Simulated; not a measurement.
# Effect of uniaxial strain ε_zz = +3.76 % on Pd

The parent structure is Pd in the fcc (Cu type) structure (space group Fm-3m, No. 225; a = 3.945 Å; relaxed with 0.1 eV smearing). Axes: x, y, z lie along the cube axes.

The change: uniaxial strain ε_zz = +3.76 %, all other strain components held at zero, atoms relaxed at fixed cell.

Method: PBE (plane waves to 420 eV, PAW, without spin-orbit coupling), earlier PAW set. Settings: 29×29×29 k-points, 0.1 eV Fermi–Dirac smearing.

```csv
quantity,base,changed,shift
volume per atom,15.35 Å³,15.93 Å³,+0.58 Å³
shortest interatomic distance,2.790 Å,2.790 Å,0.000 Å
energy relative to the base (free energy F),0 meV/atom,+13 meV/atom,+13 meV/atom
band gap,zero,zero,–
"stress (xx, yy, zz, yz, xz, xy; compression positive)",–,"(-4.8, -4.8, -6.8, 0.0, 0.0, 0.0) GPa",–
```

Stability against distortions was not tested. All final runs are without spin polarisation. Pd lies near a magnetic instability that expansion can trigger; it was not tested.

The program is a quantum-chemistry and plane-wave code.
